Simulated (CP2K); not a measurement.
CP2K run on HfSi2 (P1, 6 atoms in the cell): self-consistent single point.

Computed with PBE, GPW, DZVP-MOLOPT-SR-GTH basis, GTH-PBE potentials (GTH_POTENTIALS) run with CP2K.

The change in words: atoms moved at random. Reference geometry:
```yaml
crystal:
  lattice:
    - [7.60608, 0.00000, 0.00000]
    - [-6.71179, 3.57830, 0.00000]
    - [0.00000, 0.00000, 3.69020]
  atoms:
    - { symbol: Hf, position: [0.89426, 0.10574, 0.25000] }
    - { symbol: Hf, position: [0.10574, 0.89426, 0.75000] }
    - { symbol: Si, position: [0.25021, 0.74979, 0.25000] }
    - { symbol: Si, position: [0.74979, 0.25021, 0.75000] }
    - { symbol: Si, position: [0.44717, 0.55283, 0.75000] }
    - { symbol: Si, position: [0.55283, 0.44717, 0.25000] }
```

Reference input (self-consistent single point, DFT PBE, GPW, DZVP-MOLOPT-SR-GTH basis, GTH-PBE potentials (GTH_POTENTIALS)): CUTOFF = 500 Ry; REL_CUTOFF = 40 Ry; SMEAR/METHOD = GAUSSIAN; SIGMA = 0.136 eV; KPOINTS/SCHEME = MONKHORST-PACK 7 7 7; XC_FUNCTIONAL = PBE; Hf/BASIS_SET = DZVP-MOLOPT-SR-GTH-q12; Hf/POTENTIAL = GTH-PBE-q12; Si/BASIS_SET = DZVP-MOLOPT-SR-GTH-q4; Si/POTENTIAL = GTH-PBE-q4; METHOD = GPW; EPS_DEFAULT = 1e-10. This run's input differs from it in these lines:

```diff
@@ -70,8 +70,8 @@
       SCALED
-      Hf       0.89426000     0.10574000     0.25000000
-      Hf       0.10574000     0.89426000     0.75000000
-      Si       0.25021000     0.74979000     0.25000000
-      Si       0.74979000     0.25021000     0.75000000
-      Si       0.44717000     0.55283000     0.75000000
-      Si       0.55283000     0.44717000     0.25000000
+      Hf       0.89497700     0.09898200     0.24038800
+      Hf       0.11686400     0.90998000     0.76902800
+      Si       0.23348600     0.74166300     0.25369800
+      Si       0.74864100     0.25024000     0.75566700
+      Si       0.45100400     0.54679300     0.74069700
+      Si       0.55502800     0.45234200     0.24052100
     &END COORD
```

The program printed (abridged):

```
 SCF WAVEFUNCTION OPTIMIZATION

  Step     Update method      Time    Convergence         Total energy    Change
     1 NoMix/Diag. 0.30E+00      -     1.77757587      -115.3740631261 -1.15E+02
     2 Broy./Diag. 0.30E+00      -     0.06077341      -115.9182372600 -5.44E-01
     3 Broy./Diag. 0.30E+00      -     0.08997444      -115.0308887069  8.87E-01
     4 Broy./Diag. 0.30E+00      -     0.02391148      -114.5042988758  5.27E-01
     5 Broy./Diag. 0.30E+00      -     0.01009820      -114.4237813177  8.05E-02
     6 Broy./Diag. 0.30E+00      -     0.00203035      -114.3681664684  5.56E-02
   [... 3 lines left out ...]
    10 Broy./Diag. 0.30E+00      -     0.00005842      -114.3567899543  2.24E-04
    11 Broy./Diag. 0.30E+00      -     0.00000310      -114.3568562800 -6.63E-05
    12 Broy./Diag. 0.30E+00      -     0.00000242      -114.3568725232 -1.62E-05
    13 Broy./Diag. 0.30E+00      -     0.00000042      -114.3568773997 -4.88E-06
  *** SCF run converged in    13 steps ***

  Overlap energy of the core charge distribution:               0.00000000007487
  Self energy of the core charge distribution:               -186.10929119627286
  Core Hamiltonian energy:                                     39.80315084769775
  Hartree energy:                                              49.13538046883742
  Exchange-correlation energy:                                -17.18563153411700
  Smearing free energy correction:                             -0.00048598553282
  Fermi energy:                                                 0.37366030756939

  Total energy:                                              -114.35687739970233
  Total energy (extrapolated to sigma->0):                   -114.35663440693591

   [... lines left out ...]

 STRESS| Analytical stress tensor [bar]
 STRESS|                        x                   y                   z
 STRESS|      x       -2.05974255813E+04  -2.31881868278E+03   7.63016006686E+03
 STRESS|      y       -2.31881868278E+03  -2.10854755649E+04   5.04404760562E+02
 STRESS|      z        7.63016006686E+03   5.04404760562E+02  -2.76187141366E+04
 STRESS| 1/3 Trace                                            -2.31005384276E+04
```

The run converged in 13 iterations. Against the reference run the free energy goes up by 27.7 meV/atom, the pressure goes from -2.97 to -2.31 GPa and the largest force goes from 0.138 to 1.182 eV/Å.

The starting cell comes from a database of computed structures (which also holds hypothetical and non-ambient phases and stackings), without a prior relaxation at this level. Its lattice was rescaled by a random factor within 2.5 % of one. For this run, on top of that: atoms moved at random. Values carry the incompleteness of an atom-centred basis. Forces in this geometry exceed 1 eV/Å.

Cost on one core of a shared machine: roughly 3 min.
